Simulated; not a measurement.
Input and output of a relaxation of the atoms for Cd (P-3m1, 2 atoms in the cell).

Computed with PBE (plane waves, PAW).

The change in words: one atom moved by 0.15 angstrom; relax: default → atoms; relax.f_tol: default → 0.03 eV/Å. Reference geometry:
```xyz
2
Lattice="1.4855 -2.5730 0.0000 1.4855 2.5730 0.0000 0.0000 0.0000 5.6031" Properties=species:S:1:pos:R:3 pbc="T T T"
Cd     1.4855     0.8577     1.4008
Cd     1.4855    -0.8577     4.2024
```

Reference input (self-consistent single point, DFT, PBE, plane waves, default PAW files): basis.ecutwfc = 30.9 Ry; kpoints.mp_grid.grid = 13 13 6; hamiltonian.xc = pbe; hamiltonian.pseudopotentials = {kind: paw} (the program's default PAW files); scf.occupations.method = gaussian; scf.occupations.width = 0.0073 Ry. This run's input differs from it in these lines:

Input:
```diff
@@ -6,4 +6,4 @@
   atoms:
-    - { symbol: Cd, position: [0.33333333, 0.66666667, 0.25000000] }
-    - { symbol: Cd, position: [0.66666667, 0.33333333, 0.75000000] }
+    - { symbol: Cd, position: [0.33333300, 0.66666700, 0.27677100] }
+    - { symbol: Cd, position: [0.66666700, 0.33333300, 0.75000000] }
 basis:
@@ -21,2 +21,4 @@
     width: 0.0073 Ry
+relax:
+  f_tol: 0.03
 output:
```

Output (repeated stretches shortened):

```
   [... SCF lines of the steps left out ...]
relax step   1: F+E_penalty+E_count = -16508.86708423 eV  Δ(F+E_penalty+E_count) = +0.000e0 eV  max|allowed force component| = 3.156e-1 eV/Å  Δτ_max = 0.0000 Å  (6 SCF iters, dr2 threshold 2.25e-5 eV, accepted)
relax step   2: F+E_penalty+E_count = -16508.88815763 eV  Δ(F+E_penalty+E_count) = -2.107e-2 eV  max|allowed force component| = 9.649e-2 eV/Å  Δτ_max = 0.0983 Å  (4 SCF iters, dr2 threshold 6.23e-6 eV, accepted)
relax step   3: F+E_penalty+E_count = -16508.89040875 eV  Δ(F+E_penalty+E_count) = -2.251e-3 eV  max|allowed force component| = 2.432e-3 eV/Å  Δτ_max = 0.0227 Å  (4 SCF iters, accepted)
the relaxation is at rest under the 12 symmetry operations that the run kept from its start: a minimum is not shown …
Stability not checked: this state was not tested for a lower state beside it, because too few of the mixer's solves of this state at the end of the SCF gave a …
Free energy (F): -16508.890409 eV
Internal energy: -16508.887860 eV  (E = F + TS)
E sigma→0 (E₀):  -16508.889134 eV
Entropy (-TS):   -0.002549 eV (-1.274 meV/atom)
Fermi energy:    14.871231 eV
--- Forces (eV/Å), atoms counted from 1 ---
  atom   1  Cd     0.00000000     0.00000000     0.00243247
   [... lines left out ...]
--- Relaxed structure (3 steps of the walk, 3 accepted, 0 SCFs on fresh bases) ---
  F+E_penalty+E_count = -16508.89040875 eV   max|allowed force component| = 2.432e-3 eV/Å
  atoms:
    - { symbol: Cd, position: [0.33333333333333326, 0.6666666666666666, 0.26328016053178815] }
    - { symbol: Cd, position: [0.6666666666666666, 0.33333333333333326, 0.763490839468212] }
```

The run converged.  The full log also holds: “iter 4 did not close the SCF: its close was put off for the readings that it lacked (scf_convergence_deferred on its scf_iter line)”.

Summary of the result:
| Quantity | Value |
|---|---|
| Free energy E − TS (on the zero of these files) | -16508.8904 eV |
| Fermi level (on the code's own zero) | 14.87 eV |
| Pressure | 3.29 GPa |
| Largest force (vector length) | 0.002 eV/Å |
| Relaxation steps | 3 |

The starting cell has typed, rounded lattice constants, without a prior relaxation at this level. Its lattice was rescaled by up to half a per cent. For this run, on top of that: one atom moved by 0.15 angstrom. The relaxation keeps the symmetry of its start, so its end need not be a minimum. The program's pressure includes its estimate of the finite-basis (Pulay) stress.
